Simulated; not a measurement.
The parent structure is SiC in the wurtzite structure (space group P6_3mc, No. 186; a = 3.0759 Å, c = 5.0477 Å). Axes: x lies along a and z along c of the hexagonal cell.

It is then changed as follows: the symmetric strain tensor [0.0026 -0.0075 0.0029; -0.0075 -0.0181 0.0062; 0.0029 0.0062 0.0034]; the atoms relax in the strained cell.

Levels (PAW): PBEsol (420 eV, no spin-orbit coupling); r2SCAN (500 eV, no spin-orbit coupling); HSE06 (420 eV, no spin-orbit coupling); PBEsol+SOC (420 eV, with spin-orbit coupling).

One geometry, relaxed with PBEsol, under each level:

Notes on the quantities. electron mass: principal values; hole mass: principal values.

The valence-band top lists the three highest levels at Γ (Kramers pairs under SOC), from the VBM.

```csv
level,band gap,lowest conduction level above the VBM at special points,valence-band top at Γ,electron mass,hole mass,pressure
PBEsol,1.89 eV,T 2.34 eV; Z 2.58 eV; R 2.86 eV; Y 2.92 eV,"0.00, -0.24, -0.37 eV","0.26, 0.41, 0.43 mₑ (off the special points)","0.31, 1.4, 2.1 mₑ (at Γ)",2.85 GPa
r2SCAN,2.41 eV,T 2.89 eV; Z 3.14 eV; R 3.39 eV; Y 3.49 eV,–,"0.26, 0.41, 0.44 mₑ (off the special points)","0.29, 1.4, 2.2 mₑ (at Γ)",2.86 GPa
HSE06,2.92 eV,T 3.42 eV; Z 3.66 eV; R 3.95 eV,–,–,–,–
PBEsol+SOC,1.89 eV,T 2.34 eV; Z 2.58 eV; R 2.86 eV; Y 2.92 eV,"0.00, -0.24, -0.37 eV","0.26, 0.41, 0.43 mₑ (off the special points)","0.31, 1.4, 2.1 mₑ (at Γ)",2.85 GPa
```

Single points use the geometry relaxed with PBEsol. Their cutoffs differ, which shifts pressures a little. HSE06 was sampled on its mesh, a few special points and the semilocal edge points, so its gap is an upper bound. The spin-orbit shifts are approximate. Effective masses come from finite differences of ±0.01 Å⁻¹. The parent was relaxed within its symmetry and the strained cell without any; stability against distortions was not tested. Labels are those of the standard path for the cell's own space group.
